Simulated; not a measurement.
System: interstitial H in silicon strained by +1.5 % along x and y, z held (charge state -1). The step: H moves alone to another site (a rearrangement that moves the defect's centre by under 1 Å); the atom moves 0.54 Å along (-0.07, 0.00, 0.06) of the unit cell; the moving atom starts with neighbours Si at 1.70 Å and ends with Si at 1.70 Å. DFT values are from the program (plane-wave PAW, 420 eV unless said) in a cell of 64 host sites, spin-restricted, static, with no finite-size correction. The charge state is imposed; whether it is stable for some Fermi level was not computed. Sites that were not tried may lie lower. For the PBE band: the saddle point's order was not checked, and it lies on a symmetry element of the cell, where a band can be held.

```tsv
Level	Forward barrier (eV)	Cost of the band or of the saddle's single point
CHGNet universal potential (has no charge state), its own band	0.46	-
PBE, a 2×2×2 k-point mesh shifted by half a step, band relaxed	0.06	roughly 40 core-minutes
PBE, a 3×3×3 k-point mesh shifted by half a step, same geometries	0.06	roughly 6 core-minutes
```

The program is a first-principles code.
